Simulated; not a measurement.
The complex W vacancy + N interstitial in bcc W (the W site; off centre in the vacancy) and its isolated parts, neutral cells.

Level of theory: PBE, PAW (plane waves to 420 eV). Cell and caveats: 54-site cell; 4×4×4 shifted k-points; no spin–orbit coupling; energies good to tenths of an eV; the relaxation kept the symmetry of the starting site.

```json
[
 {"defect": "W vacancy", "charge": "0", "E_f, elements as references (eV)": "3.11"},
 {"defect": "N interstitial", "charge": "0", "E_f, elements as references (eV)": "1.53"}
]
```

### Question
Is the complex bound, by how much, and in which charge state?

### Answer
The complex has charge 0 and E_f = 2.20 eV: 3.11 + 1.53 − (2.20) = 2.44 eV, bound.
